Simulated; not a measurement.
Point defect F on the O site in beta Ga2O3

All values below come from PBE, PAW (plane waves to 420 eV). The supercell holds 120 host sites (1×3×2 repeats of a cell of 20 atoms), with a 2×2×2 shifted k-point sampling for the final energies. Site at the start: the O(2) site. Charged cells carry a point-charge image correction with potential alignment at far atoms. Dielectric constants: PBE linear response of the host. Host gap at this level: 2.01 eV. These values are not converged in cell size to better than tenths of an eV. Levels are measured in PBE's own, too narrow, gap. Spin–orbit coupling is left out. Each state is the lowest found from its start.

Charges with a result: +1, 0, −1. Others weren't obtained, and one of them could lie lower, also by skipping a charge.

```csv
charge,moment (μB),point group,largest move off a lattice site (Å),image correction with alignment (eV)
+1,not spin-polarised,Cs,0.23,0.14
0*,quenched,Cs,0.22,–
−1*,not spin-polarised,Cs,0.22,–
```

* At this level the carrier isn't localised at the defect: at charge 0 electrons occupy the conduction band; at charge −1 electrons occupy the conduction band. Such a state is shallow or no state of the defect, and this cell gives it no level.

Point groups are those of the whole cell at tolerances of 0.03 and 0.1 Å ("near" where only the looser one holds); none is given for unsettled states.

Starting moments that weren't kept: charge 0 began with 1 μB and ended with 0.0.

No other site or start that was run ended lower by more than 0.1 eV.

Flagged in the runs: a doubtful potential alignment, a host whose relaxation on this sampling wasn't shown to rest, a strain field that reaches the edge of the cell.
